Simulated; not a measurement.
Spinel CdAl₂O₄

Level of theory: PBEsol (plane waves, PAW).

Numerical settings: plane-wave cutoff 520 eV, 8×8×8 k mesh, Fermi–Dirac smearing 0.01 eV, scalar-relativistic PAW data made under PBE.

Cell: relaxed at this level.

For spinel CdAl₂O₄, the equilibrium volume per atom comes out as 10.51 Å³/atom and the bulk modulus B0 is 186 GPa. The band gap is 2.75 eV and the equilibrium lattice constant a is 8.380 Å. The pressure derivative B′ of the bulk modulus is 4.3.

Spin–orbit coupling is not included.

The computed numbers hold no vibrational or temperature effects.
